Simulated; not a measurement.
A calculation on ZnS (P6₃mc, No. 186, 12 atoms in the cell; start COD 9013162; 6H polytype of wurtzite) returned lattice constant a 3.810 Å, lattice parameter c 18.695 Å, cohesive energy 3.19 eV/atom.

### Question
Which level of theory produced these numbers?
A) r²SCAN
B) PBE
C) LDA
D) PBEsol

### Answer
A, r²SCAN

The others give: PBEsol 3.786 Å, 18.578 Å, 3.30 eV/atom; LDA 3.742 Å, 18.374 Å, 3.72 eV/atom; PBE 3.848 Å, 18.876 Å, 2.90 eV/atom.

Unless a cell is named, each level is at its own relaxed cell (LDA 18.57, PBE 20.17, PBEsol 19.22, r²SCAN 19.58 Å³/atom).

Caveats: the relaxation could not lower the start's symmetry, so the cell can be a saddle point above a distorted one (PBEsol, LDA, PBE, r²SCAN). The program's density-functional and Hartree–Fock values are scalar-relativistic unless marked +SOC, with PAW data made under PBE.
